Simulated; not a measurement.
```yaml
crystal:
  lattice:
    - [4.39963, 0.00000, 0.00000]
    - [0.00000, 4.39963, 0.00000]
    - [0.00000, 0.00000, 36.65672]
  atoms:
    - { symbol: Ga, position: [0.00000, 0.00000, 0.99729] }
    - { symbol: Sb, position: [0.50000, 0.00000, 0.03961] }
    - { symbol: Ga, position: [0.50000, 0.50000, 0.08170] }
    - { symbol: Sb, position: [0.00000, 0.50000, 0.12408] }
    - { symbol: Ga, position: [0.00000, 0.00000, 0.16632] }
    - { symbol: Sb, position: [0.50000, 0.00000, 0.20865] }
    - { symbol: Ga, position: [0.50000, 0.50000, 0.25094] }
    - { symbol: Sb, position: [0.00000, 0.50000, 0.29324] }
    - { symbol: Ga, position: [0.00000, 0.00000, 0.33557] }
    - { symbol: Sb, position: [0.50000, 0.00000, 0.37780] }
    - { symbol: Ga, position: [0.50000, 0.50000, 0.42018] }
    - { symbol: Sb, position: [0.00000, 0.50000, 0.46228] }
    - { symbol: Ga, position: [0.00000, 0.00000, 0.50459] }
    - { symbol: As, position: [0.50000, 0.00000, 0.54094] }
    - { symbol: In, position: [0.50000, 0.50000, 0.58331] }
    - { symbol: As, position: [0.00000, 0.50000, 0.62515] }
    - { symbol: In, position: [0.00000, 0.00000, 0.66712] }
    - { symbol: As, position: [0.50000, 0.00000, 0.70901] }
    - { symbol: In, position: [0.50000, 0.50000, 0.75094] }
    - { symbol: As, position: [0.00000, 0.50000, 0.79287] }
    - { symbol: In, position: [0.00000, 0.00000, 0.83477] }
    - { symbol: As, position: [0.50000, 0.00000, 0.87674] }
    - { symbol: In, position: [0.50000, 0.50000, 0.91857] }
    - { symbol: As, position: [0.00000, 0.50000, 0.96095] }
```

Levels used, each named beside its values: PBE (plane waves to 420 eV, PAW); HSE06 (plane waves to 420 eV, PAW); HSE06 with spin-orbit coupling (plane waves to 420 eV, PAW). Geometries and values that name no level are of the first. Values not marked SOC have no spin–orbit coupling. Its k-point mesh 7×7×1, Fermi–Dirac width 0.01 eV. HSE06 ran on meshes of its own (4×4×1, 5×5×3); its edges and gaps are taken over the mesh and over extra points off it, mostly where PBE has its edges.

This cell holds two materials in layers. Name them, and give its gap and band alignment.

A (001) superlattice of 6 double layers of GaSb and 6 of InAs (both in the zinc blende type), in-plane lattice that of GaSb; the first cation plane of InAs is replaced by that of GaSb, so both interfaces are alike; the cell holds Ga7Sb6As6In5. Offsets are the edge of InAs less that of GaSb.
* **strain of bulk InAs held on this lattice, in plane and along the normal**: +0.57 %, then -0.71 %
* **PBE gap of the superlattice over the mesh and listed points off it**: under 0.05 eV
* **HSE06 gap of the superlattice over the mesh and listed points off it**: 0.16 eV
* **HSE06+SOC gap of the superlattice over the mesh and listed points off it**: 0.06 eV
* **valence offset with the HSE06 line-up**: -0.33 eV
* **conduction offset with the HSE06 line-up**: -0.68 eV
